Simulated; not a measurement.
**Cohesive energy of fcc Yb at several levels of theory**

The reference, 1.6 eV/atom (measured, 0 K, copied from a table, unchecked, 0 K, 1 atm; zero-point vibration energy not added; as tabulated in Kittel's textbook), is not set against levels without spin–orbit coupling, which matters for this solid.

| level (code) | value (eV/atom) | cell (Å³/atom) |
|---|---|---|
| LDA | 2.22 | 29.66 |
| PBE | 1.71 | 35.65 |
| r²SCAN | 2.02 | 35.18 |
| HSE06 | 1.39 | 43.42 |

Density-functional levels without +SOC have no spin–orbit coupling, which shifts binding energies of heavy elements. The free atom is the closed-shell 4f¹⁴6s² singlet, without a moment, at all four levels. Each level is taken at its own relaxed cell. Cutoffs and k meshes differ between the levels. The program's density-functional and Hartree–Fock values are scalar-relativistic unless marked +SOC, with PAW data made under PBE.

The program is a quantum-chemistry and plane-wave code.
